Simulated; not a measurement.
Starting geometry of a relaxation of a model of amorphous Si24O48W, as a machine-learned potential (CHGNet) left it. It is a model cell: composition and starting density were chosen by hand, and all elements were melted together. Formal charges leave 6 electrons over.

```xyz
73
Lattice="10.3359 0.0000 0.0000 0.0000 10.3359 0.0000 0.0000 0.0000 10.3359" Properties=species:S:1:pos:R:3 pbc="T T T"
Si     7.5328     8.1685     8.4448
Si     4.8017     7.3691     9.5526
Si     6.0002     2.7468     3.7302
Si     3.6807     3.0912     7.6618
Si     2.0889     3.0309    10.0648
Si     4.6228     4.3037    10.0943
Si     2.2331     8.2077     8.0475
Si     1.8559     0.8302     7.0254
Si     3.8177     4.6091     4.8835
Si     1.3496     0.8938     4.0948
Si     7.4922     7.6414     4.1507
Si     0.7698     3.9532     4.0954
Si     0.9494     0.5907     9.2737
Si     0.7352     5.9522     9.2394
Si    10.2950     8.6599     3.2113
Si     8.5594     5.4843     7.8167
Si     4.2804     0.2948     3.7741
Si     7.8206     1.7273     1.3830
Si     9.9449     3.6765     1.4362
Si     5.1574     8.3585     2.1821
Si     8.1730     4.6704     4.9605
Si     8.9966     9.3797     0.5773
Si     7.4837     4.1305     0.0623
Si     6.7514     9.7828     6.1385
O      4.1354     6.1792     5.0682
O      3.5589     8.2147     8.9588
O      6.0571     7.4903     8.5376
O     10.1475     5.1934     8.0781
O      1.2181     7.7664     3.7139
O      8.4458     7.0996     7.6281
O      5.3254     1.4049     4.4167
O      5.9808     4.4057     0.6498
O      7.4664     9.5841     7.6416
O      8.1845     8.4108     9.9124
O      9.7974     4.5723     4.8239
O      0.6110     4.3274     2.5176
O      1.8472     9.8780     8.2085
O      7.6288     6.0186     4.2367
O      4.0626     3.9051     6.3402
O     10.1011    10.2486    10.0569
O      5.2847     8.0272     0.6006
O      0.5624     3.4385     0.1222
O      6.6272     7.9974     2.8238
O      6.5441     2.1930     2.2834
O      0.6914     2.3481     4.3151
O      1.4756     0.2471     5.6060
O      3.3356     3.6598     0.5873
O      7.6541     2.4959    10.2638
O      3.3035     1.5491     7.1757
O      2.0730     1.3718    10.1632
O      0.3433    10.2573     3.2915
O      2.3449     7.8277     6.5285
O      8.6885     4.6620     1.0590
O      7.9485     0.1160     1.2291
O      0.6187     1.4827     7.9141
O      2.3295     3.5462     8.5092
O      0.9631     7.5280     8.8014
O      4.8927     9.9789     2.4049
O      4.2774     5.8232     9.6261
O      7.9170     4.7210     6.5541
O      4.8688     3.3129     8.7773
O      9.8078     8.4667     1.6466
O      2.2164     4.4921     4.5608
O      7.6259     4.9544     9.0318
O      9.2667     2.2799     1.9699
O      6.7731     8.2533     5.4840
O      4.7873     3.8712     3.7636
O      8.9791     8.3191     4.1120
O      3.9132     7.5367     2.7771
O      7.3356     3.3695     4.4405
O      3.9967     9.4573     4.8752
O      2.8389     1.0350     3.4454
W      3.0113     7.7233     4.5783
```

The numbers are results of PBE, scalar-relativistic without spin-orbit coupling (plane waves to 420 eV, PAW), not measurements. Sampling: the zone centre alone; Fermi-Dirac width 0.02 eV; no spin polarisation. The cell may change its shape at fixed volume.

Cut-offs for bonds: Si-Si 2.60 Å, Si-O 1.92 Å, Si-W 2.74 Å, O-O 1.58 Å, O-W 2.51 Å, W-W 3.04 Å. Two cations that share two anions don't count as bonded, nor two that share one unless they lie closer than Si-Si 2.38 Å, Si-W 2.66 Å, W-W 2.95 Å.

Problem. What does the relaxation do?

Solution. The energy falls by 19 meV/atom in 26 steps, and the largest force component goes from 1.10 to 0.025 eV/Å. Self-consistency was reached. Stress components of up to 1.4 GPa stay. Mean coordination at one set of cut-offs (metal atoms count anions alone where O, N, F or Cl are present): Si 3.83 to 3.83, O 2.02 to 2.02, W 5.00 to 5.00. A later run seeded with moments kept them and lay lower, so this end isn't the lowest state found.

Problem. Which 6 atoms move most, and how (Å, apart from the cell's own change and a common shift)?

Solution. 
| atom | dx | dy | dz |
|---|---|---|---|
| Si24 | 0.98 | 0.13 | -0.05 |
| O27 | -0.19 | 0.62 | 0.16 |
| O30 | -0.50 | -0.28 | 0.06 |
| O68 | 0.22 | -0.41 | -0.29 |
| O57 | -0.11 | 0.01 | -0.52 |
| O29 | 0.33 | 0.36 | -0.08 |
